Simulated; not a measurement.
DFT, r2SCAN, plane waves, the program's default PAW files: Sr, long cell, atoms displaced (from the phase in space group 225, mp-76) (Sr7), 7 atoms. Basis and mesh were picked for this test and aren't claimed converged.

| Item | Value |
|---|---|
| cell | 4.29, 4.29, 30.03 Å; 60, 60, 60° |
| distance to the nearest atom | 4.24 to 4.27 Å |
| task | single point |
| k mesh | 6×6×1 |
| hamiltonian.xc | r2scan |
| kind of files | paw |
| scf.occupations.method | gaussian |
| scf.occupations.width | 0.2 eV |
| scf.initial_density.chi_scale | 0.1 |
| output.forces | true |
| binding of workers (--pin) | off |
| k-point pools (--kpoint-pools) | 1 |
| memory maximum (--max-ram) | 8GiB |
| accuracy | medium (default) |
| basis.precision | auto (default) |
| basis.xc_grid | 4 (default) |
| scf.eigensolver.kind | auto (default) |
| scf.convergence.dr2_threshold | 3.90846e-07 (default) |
| scf.lower_state_search | light (default) |
| k-points after symmetry | 20 |
| bands at the start | 42 |
| electrons | 70 |
| plane waves at Γ | 9923 |
| cutoff (eV) | 500 |
| FFT grid | 32×32×225 |
| symmetry operations | 1 |

Settings of this run: scf.mixing.algorithm = anderson, scf.mixing.preconditioner = auto, scf.mixing.ndim = 1, scf.algorithm = auto; 4 threads.

| iteration | dr2 (eV) | Hψ |
|---|---|---|
| 1 | 2.78e-1 | 5424 |
| 2 | 1.59e-1 | 1511 |
| 3 | 8.37e-2 | 840 |
| 4 | 4.55e-2 | 840 |
| 5 | 2.52e-2 | 840 |
| 6 | 1.40e-2 | 840 |
| 7 | 7.81e-3 | 840 |
| 8 | 4.34e-3 | 840 |
| 9 | 2.41e-3 | 840 |
| 10 | 1.33e-3 | 840 |
| 11 | 7.38e-4 | 840 |
| 12 | 4.07e-4 | 840 |
| 13 | 2.25e-4 | 840 |
| 14 | 1.24e-4 | 840 |
| 15 | 6.81e-5 | 840 |
| 16 | 3.75e-5 | 840 |
| 17 | 2.06e-5 | 840 |
| 18 | 1.13e-5 | 841 |
| 19 | 6.20e-6 | 841 |
| 20 | 3.40e-6 | 840 |
| 21 | 1.87e-6 | 841 |
| 22 | 1.02e-6 | 849 |
| 23 | 5.61e-7 | 843 |
| 24 | 3.02e-7 | 2530 |

It converged after 24 SCF iterations.

Question: The cycle is slow. Which setting should be changed?

Answer: Several could match; the one computed here: scf.mixing.ndim = not set (8 SCF iterations) or scf.mixing.ndim = 16 (8 SCF iterations) or scf.mixing.ndim = 4 (9 SCF iterations), all else kept. In that run the program took: scf.eigensolver.kind band_cg, --slots 4. The first change moves the result by: energy under 0.001 meV/atom, forces (largest component) 0.048 meV/Å. Counts are of single runs.

Keys are those of the program.
